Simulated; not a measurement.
Pd under a change: biaxial strain −1.19 %, plane normal [111], relaxed out of plane

Consider Pd in the fcc (Cu type) structure (space group Fm-3m, No. 225; a = 3.945 Å; relaxed with 0.1 eV smearing). Axes: x, y, z lie along the cube axes.

Modification: biaxial strain −1.19 %, plane normal [111], relaxed out of plane (Cartesian); in-plane vectors clamped, the third vector and the atoms free.

All numbers come from Kohn–Sham DFT with the PBE functional, run with PAW and 420 eV plane waves, no spin-orbit coupling, earlier PAW set. Settings: 29×29×29 k-points, 0.1 eV Fermi–Dirac smearing.

```csv
quantity,base,changed,shift
volume per atom,15.35 Å³,15.15 Å³,-0.20 Å³
space group,Fm-3m (No. 225),R-3m (No. 166),–
shortest interatomic distance,2.790 Å,2.757 Å,-0.033 Å
energy relative to the base (free energy F),0 meV/atom,+3.9 meV/atom,+3.9 meV/atom
"pressure (mean of the normal stresses, compression positive)",0.0 GPa,2.4 GPa,+2.4 GPa
band gap,zero,zero,–
out-of-plane strain,–,+1.08 %,–
ratio −ε⊥/ε∥,–,0.91,–
mean in-plane stress (compression positive),–,+3.6 GPa,–
```

Final structure (turned so that z lies along the plane normal):

```yaml
crystal:
  lattice:
    - [2.75657, 0.00000, 0.00000]
    - [1.37828, 2.38726, 0.00000]
    - [1.37828, -0.79575, 2.30246]
  atoms:
    - { symbol: Pd, position: [0.00000, 0.00000, 0.00000] }
```

Cost of the whole job for the changed cell (relaxation, final SCF and bands): very roughly 120 core-seconds.

Whether these cells are dynamically stable was not tested. All final runs are without spin polarisation.
